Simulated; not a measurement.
**YN: stress against strain**

YN (rock salt, Fm-3m, 14.759 Å³/atom at rest, cube axes along x, y and z) under a strain ε along a cube axis (axis z), the other axes held. PBE in a plane-wave DFT program (PAW, default set), 420 eV, 12×12×12 Γ-centred mesh, Fermi-Dirac smearing 0.05 eV; ions are relaxed within the symmetry of each cell. Stress is positive for a compressed cell.

Here s stands for strain and y for stress zz.

```
strain (%)  stress zz (GPa)
----------  ---------------
-3.00                     ?
-1.50                  5.17
-1.00                  3.34
-0.50                  1.62
0.00                   0.00
0.50                  -1.52
1.00                  -2.95
1.50                  -4.28
```

Taking a straight line for y over the 7 complete rows: Means: s 0, y 0.197. About the means, the sum of products is -22.035 and the sum of squares of s is 7.0000; the slope is their ratio. Least squares gives y = 0.197 - 3.1479·s. Residuals (row less fit): 0.251, -0.005, -0.151, -0.197, -0.143, 0.001, 0.245; standard error 0.203 (degrees of freedom: 5). The slope gives the elastic constant C11 = 315 ± 8 GPa.

Q: Estimate the missing y (s = -3.00); what did the run itself give?

A: y = 0.197 - 3.1479 × (-3.0) = 9.641 GPa. The calculation gives 11.36 GPa, 1.719 GPa above the prediction (11.0 % of the range of y in the table). The row lies outside the fitted rows, so this is an extrapolation. From the scatter of the fitted rows alone, a prediction at this place has a standard error of 0.316 GPa, so the miss is 5.4 times that.

One order more, fitted to all 13 runs of the series, follows each within 0.05, so the miss is the next term of a smooth law. This level leaves no gap over 0.05 eV at strain -3.00, where the mesh may be coarse. Rows are the converged runs of the series near zero and its far end; series whose fitted rows scatter by over a few per cent of the range, as at a crossing or softening among them, aren't shown in this form. Most that stay on the fit to the last digits aren't either.
